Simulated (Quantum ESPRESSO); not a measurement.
A self-consistent single point of Li (P1, 4 atoms in the cell) with Quantum ESPRESSO.

Method of the run: PBE, GBRV 1.5 ultrasoft (PBE) pseudopotentials (plane waves; Quantum ESPRESSO 7.5).

The change in words: atoms moved at random. Reference geometry:
```
CELL_PARAMETERS angstrom
      3.08597     0.00000     0.00000
     -1.54299     2.67253     0.00000
      0.00000     0.00000    10.38989
ATOMIC_POSITIONS crystal
  Li 0.00000 0.00000 0.00000
  Li 0.00000 0.00000 0.50000
  Li 0.33333 0.66667 0.25000
  Li 0.66667 0.33333 0.75000
```

Reference input (self-consistent single point, DFT, PBE, plane waves, GBRV 1.5 ultrasoft (PBE) pseudopotentials): ecutwfc = 40 Ry; ecutrho = 200 Ry; occupations = smearing; smearing = fermi-dirac; degauss = 0.0073499 Ry; potentials = {Li: li_pbe_v1.4.uspp.F.UPF}; K_POINTS = automatic 16 16 5 0 0 0; conv_thr = 1e-08 Ry. This run's input differs from it in these lines:

```diff
@@ -24,6 +24,6 @@
 ATOMIC_POSITIONS {crystal}
-Li    0.000000000    0.000000000    0.000000000
-Li    0.000000000    0.000000000    0.500000000
-Li    0.333333333    0.666666667    0.250000000
-Li    0.666666667    0.333333333    0.750000000
+Li    0.003409000   -0.019098000    0.001101000
+Li   -0.000450000    0.005398000    0.498889000
+Li    0.314830000    0.663615000    0.250071000
+Li    0.682212000    0.350085000    0.749938000
 K_POINTS {automatic}
@@ -31,4 +31,4 @@
 CELL_PARAMETERS {bohr}
-   5.831647855     0.000000000     0.000000000
-  -2.915823928     5.050355189     0.000000000
+   5.831647577     0.000000000     0.000000000
+  -2.915822844     5.050355429     0.000000000
    0.000000000     0.000000000    19.634039006
```

Output, abridged:

```
     Self-consistent Calculation

     iteration #  1     ecut=    40.00 Ry     beta= 0.70

     total energy              =     -57.85605058 Ry
     estimated scf accuracy    <       0.66474420 Ry

     iteration #  2     ecut=    40.00 Ry     beta= 0.70

     total energy              =     -57.87447821 Ry
     estimated scf accuracy    <       0.03290576 Ry

     iteration #  3     ecut=    40.00 Ry     beta= 0.70

     total energy              =     -57.88529708 Ry
     estimated scf accuracy    <       0.03533390 Ry

   [... 4 blocks of this kind left out ...]

     iteration #  8     ecut=    40.00 Ry     beta= 0.70

     total energy              =     -57.88993287 Ry
     estimated scf accuracy    <       0.00000016 Ry

     iteration #  9     ecut=    40.00 Ry     beta= 0.70
     End of self-consistent calculation

     Number of k-points >= 100: set verbosity='high' to print the bands.

     the Fermi energy is     0.7560 ev

!    total energy              =     -57.88993289 Ry
     estimated scf accuracy    <          5.2E-09 Ry
     smearing contrib. (-TS)   =      -0.00456772 Ry
     internal energy E=F+TS    =     -57.88536518 Ry

     convergence has been achieved in   9 iterations

     Forces acting on atoms (cartesian axes, Ry/au):

     atom    1 type  1   force =    -0.00036239    0.00047663   -0.00050069
     atom    2 type  1   force =    -0.00003410    0.00001725    0.00051032
     atom    3 type  1   force =     0.00044068   -0.00009377   -0.00005723
     atom    4 type  1   force =    -0.00004419   -0.00040011    0.00004760

     Total force =     0.001114     Total SCF correction =     0.000013

          total   stress  (Ry/bohr**3)                   (kbar)     P=       -7.00
  -0.00003527  -0.00000343   0.00000045           -5.19       -0.50        0.07
  -0.00000343  -0.00003057   0.00000000           -0.50       -4.50        0.00
   0.00000045   0.00000000  -0.00007701            0.07        0.00      -11.33

   JOB DONE.
```

The run converged in 9 iterations. Against the reference run the free energy hardly moves (within 1 meV/atom), the pressure moves little (-0.71 to -0.70 GPa) and the largest force goes from 0.000 to 0.020 eV/Å.

The starting cell comes from a database of computed structures (which also holds hypothetical and non-ambient phases and stackings), without a prior relaxation at this level. Its lattice was rescaled by a random factor within 2.5 % of one. For this run, on top of that: atoms moved at random.

Cost on one core of a shared machine: roughly 2 min.
